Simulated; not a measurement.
The parent structure is SnO (space group P4/nmm, No. 129; layered, stacked along the Cartesian z axis; relaxed with 0.1 eV smearing).

```
SnO
1.0
    3.76851     0.00000     0.00000
    0.00000     3.76851     0.00000
    0.00000     0.00000     4.55708
Sn O
2 2
Direct
  0.50000   0.00000   0.25383
  0.00000   0.50000   0.74617
  0.00000   0.00000   0.00000
  0.50000   0.50000   0.00000
```

Cartesian axes are those of the cell as printed.

Level of theory: PBEsol-D3(BJ), no spin-orbit coupling.

Before the change:

```
Quantity                         Value
-----------------------------  -------
Shortest interatomic distance  2.211 Å
```

One thing is altered: tensile biaxial strain of 0.28 % in the plane normal to [001], as in epitaxy on a mismatched substrate; the out-of-plane cell vector and the atoms relax.

Q: Predict the new in-plane stress.

A: The mean in-plane stress (compression positive) is -0.5 GPa.

Q: What does the calculation give for the shortest interatomic distance after the change?

A: The shortest interatomic distance increases by 0.002 Å (2.211 Å → 2.213 Å).

Stability against distortions was not tested. The final runs are not spin-polarised.
